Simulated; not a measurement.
Band offset of CdSe/CdTe (001) on CdTe by the potential line-up, from a (001) superlattice of 16 double layers of CdSe and 4 of CdTe (both in the zinc blende type), in-plane lattice that of CdTe; the cell holds Cd20Se16Te4 (CdSe held in this type, which need not be the stable form). Offsets are the edge of CdTe less that of CdSe.

Methods: PBE (plane waves to 420 eV, PAW); HSE06 (plane waves to 420 eV, PAW). Geometries and values that name no level are of the first. No spin–orbit coupling; with elements this heavy it can move edges by tenths of an eV. Its k-point mesh 5×5×1, Fermi–Dirac width 0.01 eV. HSE06 ran on meshes of its own (4×4×4, 4×4×3); its edges and gaps are taken over the mesh and over extra points off it, mostly where PBE has its edges.

| quantity (eV) | CdSe | CdTe |
|---|---|---|
| valence edge over the bulk's mean potential (HSE06) | -0.170 | -0.650 |
| conduction edge over the same (HSE06) | 0.853 | 0.772 |

In the superlattice the mean electrostatic potential energy in CdTe lies +0.653 eV against that in CdSe (PBE).

Q: Work out the offsets.

A: Valence: -0.650 − (-0.170) + (+0.653) = +0.173 eV. Conduction: 0.772 − (0.853) + (+0.653) = +0.572 eV.
